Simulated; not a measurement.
Cost and result by functional for the surface energy, mean of two unlike faces, of the (11-21) surface of MgB2 in its 1x1 cell (cut with top plane Mg, bottom plane 2 B), outermost plane spacing 0.70 Å in the ideal cut, in the program (plane waves, PAW). Single points on the PBE structure, on one kind of machine; costs are rough ratios of the slab run's core time (references not counted) to the cheapest single point. r2SCAN's cost holds its higher cutoff (500 against 420 eV). Differences are taken against r2SCAN for comparison alone: no measured value is at hand, so the table doesn't rank accuracy.

Slab: 24 atoms, B16Mg8, 10.6 Å thick at the start; k 9x9x1, smearing 0.1 eV, dipole-corrected; all atoms relaxed; start symmetry kept, larger cells not searched; no spin, no spin-orbit, no U. These notes are the PBE run's.

| functional | relative cost | surface energy, mean of two unlike faces, (J/m²) | less r2SCAN (J/m²) |
|---|---|---|---|
| PBEsol | 1 | 2.48 | 0.08 |
| RPBE | 1 | 2.12 | -0.28 |
| LDA | 1 | 2.56 | 0.16 |
| r2SCAN | 2 | 2.40 | 0.00 |
| PBE (the relaxed run's value) | – | 2.27 | -0.13 |

The values span 0.44 J/m², while the single points' costs differ by a factor of roughly 2. Differences are of unrounded values.

The program is a first-principles code.
